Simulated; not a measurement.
ZrC, response to strain

Take ZrC in the rock salt structure (space group Fm-3m, No. 225; a = 4.709 Å; relaxed with 0.1 eV smearing) as the base. Axes: x, y, z lie along the cube axes.

Strains are applied to the cell and any free atomic positions relax; under biaxial strain the out-of-plane vector relaxes too.

Computed with PBE (PAW, no spin-orbit coupling).

Candidates:
(a) biaxial strain −2.50 %, plane normal [001], relaxed out of plane
(b) biaxial strain +0.50 %, plane normal [001], relaxed out of plane
(c) biaxial strain −0.50 %, plane normal [001], relaxed out of plane

Question: Order them by out-of-plane strain, highest first.

Answer: (a) biaxial strain −2.50 %, plane normal [001], relaxed out of plane (+1.18 %), (c) biaxial strain −0.50 %, plane normal [001], relaxed out of plane (+0.23 %), (b) biaxial strain +0.50 %, plane normal [001], relaxed out of plane (-0.22 %)

No phonon test of stability was made. All final runs are without spin polarisation.
